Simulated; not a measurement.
Coverage and cell size: S on the 1x1 (110) surface of bcc W, one adsorbate a cell, in each cell the lowest of the starts that converged. Energies against ⅛ S8(g), without dispersion, zero-point or thermal terms; small cells hold the layer to their symmetry. A negative adsorption energy means that the adsorbate is more stable on the surface than in its reference.

Calculation: PBE (plane waves to 420 eV, PAW).

| area an adsorbate, end state | atoms | E_ads (eV) | height (Å) | Δ work function (eV) | rough cost |
|---|---|---|---|---|---|
| 7 Å², bonded to 3 W | 5 | -1.66 | 1.69 | … | roughly 2.3 core-minutes |
| 14 Å², bonded to 3 W | 9 | -2.41 | 1.70 | 0.09 | very roughly 6 core-minutes |
| 29 Å², bonded to 4 W | 17 | -3.24 | 1.69 | … | about 7 core-minutes (a rough figure) |

Complete the blanks.


- 7 Å², bonded to 3 W, Δ work function (eV): -0.12
- 29 Å², bonded to 4 W, Δ work function (eV): -0.09
